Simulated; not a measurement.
Base system: LiTaO₃ (space group R3c, No. 161).

```xyz
10
Lattice="2.5683 1.4828 4.6003 -2.5683 1.4828 4.6003 0.0000 -2.9656 4.6003" Properties=species:S:1:pos:R:3 pbc="T T T"
Li     0.0000     0.0000     9.7272
Li     0.0000     0.0000     2.8268
Ta     0.0000     0.0000    13.6334
Ta     0.0000     0.0000     6.7329
O     -0.6404     1.4369     8.0829
O      1.5646    -0.1638     8.0829
O     -0.9242    -1.2731     8.0829
O      1.0037     1.3190     5.7827
O      0.6404    -1.5287     5.7827
O     -1.6442     0.2097     5.7827
```

Cartesian axes are those of the cell as printed.

All numbers come from plane-wave PAW DFT at the r2SCAN level (unnamed code 500 eV), scalar-relativistic without spin-orbit coupling.

Strains are applied to the cell and any free atomic positions relax.

One change was made to it. Results:

```json
[
 {"quantity": "largest internal atomic displacement", "base": "–", "after": "0.016 Å"},
 {"quantity": "energy relative to the base (free energy F)", "base": "0 meV/atom", "after": "+1.0 meV/atom"}
]
```

Task: Which of these changes matches the shifts?
A. isotropic strain +3.88 %
B. uniaxial strain ε_xx = −2.96 %
C. tensor shear ε_xy = −0.89 %

Result: C, tensor shear ε_xy = −0.89 %. For comparison, the energy relative to the base in the other runs: isotropic strain +3.88 % gives +49 meV/atom; uniaxial strain ε_xx = −2.96 % gives +7.2 meV/atom.

Whether these cells are dynamically stable was not tested.
